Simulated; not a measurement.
```
Ca
1.0
    3.91030     0.00000     0.00000
   -1.95515     3.38642     0.00000
    0.00000     0.00000    38.31296
Ca
12
Direct
  0.00000   0.00000   0.00000
  0.33333   0.66667   0.08333
  0.66667   0.33333   0.16667
  0.00000   0.00000   0.25000
  0.33333   0.66667   0.33333
  0.66667   0.33333   0.41667
  0.00000   0.00000   0.50000
  0.66667   0.33333   0.58333
  0.33333   0.66667   0.66667
  0.00000   0.00000   0.75000
  0.66667   0.33333   0.83333
  0.33333   0.66667   0.91667
```

Calculation: PBE (plane waves to 420 eV, PAW). No spin–orbit coupling. Its k-point mesh 27×27×4, Fermi–Dirac width 0.1 eV.

Q: This stack holds a planar fault. Which, and at what energy?

A: 2 × twin boundary in 3C of Ca, layers hccccchccccc; about 10 mJ/m² each.
